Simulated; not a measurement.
# Be with two functionals

Consider Be in the hcp (Mg type) structure (space group P6_3/mmc, No. 194; a = 2.264 Å, c = 3.561 Å).

(Cell as relaxed with PBE.)

Levels (PAW, earlier PAW set): PBE (420 eV, scalar-relativistic without spin-orbit coupling); r2SCAN (500 eV, no spin-orbit coupling).

Each level relaxes its own structure.

| quantity | PBE | r2SCAN |
|---|---|---|
| volume per atom | 7.91 Å³ | ? |
| lattice parameter a | 2.264 Å | ? |
| lattice parameter c | 3.561 Å | ? |
| band gap | zero | ? |

Task: Predict the r2SCAN column.

Result: 
- volume per atom, r2SCAN: 7.90 Å³
- lattice parameter a, r2SCAN: 2.263 Å
- lattice parameter c, r2SCAN: 3.563 Å
- band gap, r2SCAN: zero

PBE's lattice parameter c lies 0.002 Å below r2SCAN's (0.1 %); the two agree on the band gap. Neither level is exact; r2SCAN is the comparison here, not a measurement.

Whether these cells are dynamically stable was not tested.
